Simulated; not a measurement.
Worked calculations on one periodic cell of amorphous silicon (Si₄₈): Si48, 48 atoms, volume 977.4 Å³, made by a melt-quench on the CHGNet potential and relaxed with DFT. It is a model cell: composition and starting density were chosen by hand, and all elements were melted together. Calculation: PBE, scalar-relativistic without spin-orbit coupling (plane waves to 420 eV, PAW). Sampling: a 2×2×2 Γ-centred mesh; Fermi-Dirac width 0.05 eV; no spin polarisation. Its volume was relaxed, its shape was free, and it stands at a mean pressure of 0.3 GPa with stress components up to 0.5 GPa; the relaxation ran on one k-point at (1/4, 1/4, 1/4). Its density went from a set 2.15 to 2.29 g/cm³. The cell is small and was quenched far faster than a real film, so it is one sample of the glass.

Total energies at the same level (extrapolated to zero smearing): the glass cell -30504.490 eV at 0.3 GPa; silicon in the diamond structure, relaxed, -1271.6196 eV for 2 atoms.

Question: How much energy would crystallisation to that phase release at 0 K?

Answer: Per atom: -30504.490/48 − (-1271.6196/2) = -635.5102 − (-635.8098) = +0.2996 eV. A formula unit has 1 atom, so this is 1 × 0.2996 = 0.300 eV, or 29 kJ/mol (1 eV = 96.485 kJ/mol). Read it as an upper bound for a slowly cooled glass; no measured value is set beside it.

The cell was scaled and its atoms relaxed again at each volume (one k-point at (1/4, 1/4, 1/4)): 889.4 Å³, 6.92 GPa; 977.4 Å³, 0.01 GPa; 1036.0 Å³, -2.09 GPa. In the expanded cell the atoms rearranged into a different network of lower energy.

Question: Estimate an effective bulk modulus over this range from B = −dP/d ln V.

Answer: Between the ends: −(-2.09 − 6.92) / ln(1036.0/889.4) = 59 GPa, a mean over the range at 0 K with the atoms relaxed. It includes the rearrangement on expansion, so it is not the elastic bulk modulus of one fixed network.
